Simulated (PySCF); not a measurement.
PySCF 2.14.0, B3LYP/def2-svp, df: Mo(O)2(OMe)(NMe2) (C[O][Mo](=[O])(=[O])[N](C)C), 17 atoms. The geometry is a generated start, not checked to be a minimum at this level.

```
Quantity                                             Value
-------------------------  -------------------------------
task                                                energy
method                                               b3lyp
basis                                             def2-svp
two-electron scheme                        density fitting
mol.max_memory                                     3000 MB
mf.max_cycle                                           100
mf.init_guess                              minao (default)
mf.DIIS                                    CDIIS (default)
mf.diis_space                                  8 (default)
mf.conv_tol                                1e-09 (default)
mf.grids.level                                 3 (default)
effective core potentials  those of the basis set, past Kr
basis functions                                        174
grid points                                         209216
```

```xyz
17

Mo     0.9649     0.3705     0.7486
O      1.8045     1.7304     0.3698
O      0.7273     0.1015     2.3541
O      1.5244    -1.0770    -0.0965
C      2.2183    -2.2098    -0.5054
H      1.9667    -3.0599     0.1476
H      1.9476    -2.4589    -1.5412
H      3.3029    -2.0246    -0.4559
N     -0.7803     0.6912     0.0561
C     -1.9797     0.1236     0.6546
C     -1.1356     1.7618    -0.8641
H     -2.5276     0.8895     1.2253
H     -2.6477    -0.2710    -0.1218
H     -1.7021    -0.6901     1.3326
H     -1.7586     1.3797    -1.6832
H     -1.7001     2.5468    -0.3393
H     -0.2248     2.1964    -1.2813
```

Charge 0 and multiplicity 1 are set for this test and not shown to be the ground state.

One run each on 2 threads, 1 BLAS thread. Values of level_shift (Hartree) tried: 0 (default), 0.1, 0.3, 1.

Task: How does the count of Fock builds change with level_shift (Hartree), and where is it least?

Result: Fewest Fock builds, within one of each other: 0 (default) with 15, 0.1 with 15. The count rises to 48 at 1. All converge to one solution.

```tsv
level_shift (Hartree)	Fock builds	end
0 (default)	15	same solution
0.1	15	same solution
0.3	18	same solution
1	48	same solution
```
